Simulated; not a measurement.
Input:

End structure of SiH2 on the (100) surface of silicon (p(2x2) alternately buckled dimers; a constructed slab, bottom: dihydride, held), one in a cell of 60 Å², started at the site 'bridge Si-Si (span 3.9 Å)':

```
CELL_PARAMETERS angstrom
      7.73575     0.00000     0.00000
      0.00000     7.73575     0.00000
      0.00000     0.00000    30.00000
ATOMIC_POSITIONS crystal
  Si 0.25000 0.00000 0.35325
  Si 0.75000 0.00000 0.35325
  Si 0.25000 0.50000 0.35325
  Si 0.75000 0.50000 0.35325
  Si 0.25000 0.25000 0.39883
  Si 0.75000 0.25000 0.39883
  Si 0.25000 0.75000 0.39883
  Si 0.75000 0.75000 0.39883
  Si 0.99745 0.25008 0.44428
  Si 0.50255 0.24992 0.44428
  Si 0.99745 0.74992 0.44428
  Si 0.50255 0.75008 0.44428
  Si 0.99286 0.99836 0.48970
  Si 0.50411 0.99586 0.48981
  Si 0.99728 0.50217 0.48998
  Si 0.50619 0.50387 0.48967
  Si 0.24796 0.99550 0.53187
  Si 0.74814 0.99288 0.53843
  Si 0.25295 0.51219 0.53278
  Si 0.75137 0.50257 0.53779
  Si 0.25963 0.25237 0.57164
  Si 0.74773 0.24834 0.58173
  Si 0.23923 0.75749 0.58198
  Si 0.74995 0.74537 0.58780
  Si 0.01888 0.24988 0.61702
  Si 0.48856 0.25870 0.62444
  Si 0.00478 0.74083 0.63510
  Si 0.48737 0.72198 0.63017
  Si 0.08615 0.01875 0.66650
  Si 0.38658 0.99276 0.65012
  Si 0.10448 0.46870 0.66786
  Si 0.41803 0.48206 0.67707
  H  0.39698 0.00000 0.32167
  H  0.10302 0.00000 0.32167
  H  0.89698 0.00000 0.32167
  H  0.60302 0.00000 0.32167
  H  0.39698 0.50000 0.32167
  H  0.10302 0.50000 0.32167
  H  0.89698 0.50000 0.32167
  H  0.60302 0.50000 0.32167
  Si 0.01212 0.24618 0.71912
  H  0.07936 0.23840 0.76608
  H  0.81815 0.23864 0.72112
```

Slab: 43 atoms, 10.6 Å thick at the start with caps and adatoms under the adsorbate (thin: gaps and levels are the slab's own); k 3x3x1, smearing 0.01 eV, dipole-corrected; 20 atoms held, the rest relaxed; no symmetry held; no spin, no spin-orbit, no U, no dispersion correction. At the end it is bonded to 2 Si. In PBE it is, or lies within 0.03 eV of, the lowest of the starts that converged.

A negative adsorption energy means that the adsorbate is more stable on the surface than in its reference.

Problem. Give the adsorption energy against SiH4(g) − H2(g) at the level PBE.

Solution. -0.61 eV

Problem. What change of the step from the bottom to the top vacuum level, against the clean slab does PBE give?

Solution. -0.19 eV
